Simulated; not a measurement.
Starting structure for a constructed model of the (0001) surface of hcp Co, ferromagnetic, (√3x√3)R30° surface alloy, Bi on one Co site of the top plane (bottom of the slab: a bare face, its two planes held).

```
CELL_PARAMETERS angstrom
      3.73938     2.15893     0.00000
     -3.73938     2.15893     0.00000
      0.00000     0.00000    26.50000
ATOMIC_POSITIONS crystal
  Co 0.33333 0.00000 0.30895
  Co 0.66667 0.66667 0.30895
  Co 0.00000 0.33333 0.30895
  Co 0.33333 0.33333 0.38504
  Co 0.66667 0.00000 0.38504
  Co 0.00000 0.66667 0.38504
  Co 0.33333 0.00000 0.46113
  Co 0.66667 0.66667 0.46113
  Co 0.00000 0.33333 0.46113
  Co 0.33333 0.33333 0.53721
  Co 0.66667 0.00000 0.53721
  Co 0.00000 0.66667 0.53721
  Co 0.33333 0.00000 0.61330
  Co 0.66667 0.66667 0.61330
  Co 0.00000 0.33333 0.61330
  Bi 0.33333 0.33333 0.69105
  Co 0.66667 0.00000 0.69105
  Co 0.00000 0.66667 0.69105
```

The numbers are results of PBE (plane waves to 420 eV, PAW), not measurements.

Slab: 18 atoms, 10.1 Å thick at the start with caps and adatoms (thin: gaps and levels are the slab's own); k 10x10x1, smearing 0.1 eV, dipole-corrected; 6 atoms held, the rest relaxed; symmetry of the start imposed; spin-polarised, no spin-orbit, no U. Held atoms (counted from 1): 1, 2, 3, 4, 5, 6.

Question: Which atoms move most when this structure relaxes, how far, and what energy is gained?

Answer: the energy falls by 1.93 eV; 3 Bi–Co bonds broke. It is one candidate, not shown to be the stable structure of the face. Moves over a fifth of the largest (Å, atoms counted from 1):

```json
[
 {"atom": "Bi16", "Δx": "0.00", "Δy": "0.00", "Δz": "1.14"}
]
```

Path of the relaxation:

```
step  E − E_final (eV)  largest force component (eV/Å)
----  ----------------  ------------------------------
1                1.928                           4.194
2                1.226                           2.423
3                0.755                           1.654
4                0.391                           1.274
5                0.148                           0.841
6                0.032                           0.405
7                0.001                           0.073
8                0.000                           0.003
```
